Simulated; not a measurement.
Input:

```xyz
3
Lattice="0.0000 3.1715 3.2443 3.1715 0.0000 3.2443 3.1715 3.1715 0.0000" Properties=species:S:1:pos:R:3 pbc="T T T"
Mg     4.7572     4.7572     4.8664
Mg     1.5857     1.5857     1.6221
Ge     0.0000     0.0000     0.0000
```

Level of theory: PBEsol with spin-orbit coupling, rigid bands (plane waves, PAW). Condition of this run: uniaxial stress zz = -2 GPa (compression positive) (the target of the relaxation). Cell: cell and atoms relaxed with PBEsol, then loaded as said.

### Question
Is this a good metal at this level?

### Answer
No. No gap shows, but r2SCAN opens one on the same cell, so the missing gap may be the functional's error (that test had no spin-orbit coupling). N(E_F) = 0.043 states/eV a cell at 300 K and the Drude plasma energy along the best axis is 0.31 eV, several times under that of a simple or noble metal.
